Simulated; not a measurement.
CaO with two functionals, Ca interstitial

The parent structure is a 16-atom supercell of CaO in the rock salt structure (space group Fm-3m, No. 225; a = 4.831 Å) at its relaxed geometry.

(Cell as relaxed with PBE.)

Levels (PAW): PBE (420 eV, no SOC); r2SCAN (500 eV, no spin-orbit coupling).

Each level relaxes its own structure.

The change: a neutral Ca interstitial (started 1.89 Å from the nearest host atom with PBE, 1.87 Å with r2SCAN), atoms relaxed at fixed cell, starting from a slightly rattled geometry.

| quantity | PBE | r2SCAN |
|---|---|---|
| pressure | 12.2 GPa | [?] |
| final site of the added atom | 4 O at 2.14 Å (tetrahedral) | [?] |
| largest displacement of a host atom from its site in the perfect cell | 0.33 Å | [?] |

Given the PBE results, estimate those of r2SCAN.


- pressure, r2SCAN: 13.1 GPa
- final site of the added atom, r2SCAN: 4 O at 2.13 Å (tetrahedral)
- largest displacement of a host atom from its site in the perfect cell, r2SCAN: 0.33 Å

PBE's pressure lies 0.83 GPa below r2SCAN's; both put the added atom on the same tetrahedral site, with nearly equal Ca–O distances; the two agree on the largest displacement of a host atom from its site in the perfect cell. Neither level is exact; r2SCAN is the comparison here, not a measurement.

The cell is small, so the values are those of an ordered compound at a high defect concentration; dilute-limit values will differ. A case with no gap was solved on a k-mesh chosen for an insulator, which is coarse for it. Starting moments died away, wholly or in part, for the interstitial at both levels; another magnetic solution of the defect may exist.
